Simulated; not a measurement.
An input (plane-wave PAW DFT at the PBE level (420 eV), scalar-relativistic without spin-orbit coupling, earlier PAW set):

Input:
```yaml
crystal:
  lattice:
    - [0, 1.8115575404, 1.8115575404]
    - [1.8115575404, 0, 1.8115575404]
    - [1.8115575404, 1.8115575404, 0]
  atoms:
    - { symbol: N, position: [0.75, 0.75, 0.75] }
    - { symbol: B, position: [0, 0, 0] }
basis: { ecutwfc: 420, ecutrho_ratio: 4, xc_grid: 2, fft_grid_basis: typed }
kpoints: { mp_grid: { grid: [16, 16, 16] } }
hamiltonian:
  xc: pbe
  dispersion: none
  pseudopotentials: { paw: { folder: ./paw }, kind: paw }
scf: { occupations: { method: fermi_dirac, width: 0.05 } }
relax: { f_tol: 0.01, max_steps: 60, cell: { stress_tol: 0.02, p_target: 0.7 } }
output: { forces: true, stress: true }
checkpoint: { write: state.ck, write_every: 1000 }
```

Question: Which symmetry and how many k-points will the program report, and about how many plane waves at Γ?

Answer: Space group F-43m (ITA 216) with 24 operations, k-points 145 of 4096, and 259 plane waves at Γ.

Load acts through the strain it causes; cell and atoms are relaxed under it. Whether these cells are dynamically stable was not tested. The cell was made from BN in the zinc blende structure (space group F-43m, No. 216) by this change: pressure 0.7 GPa.
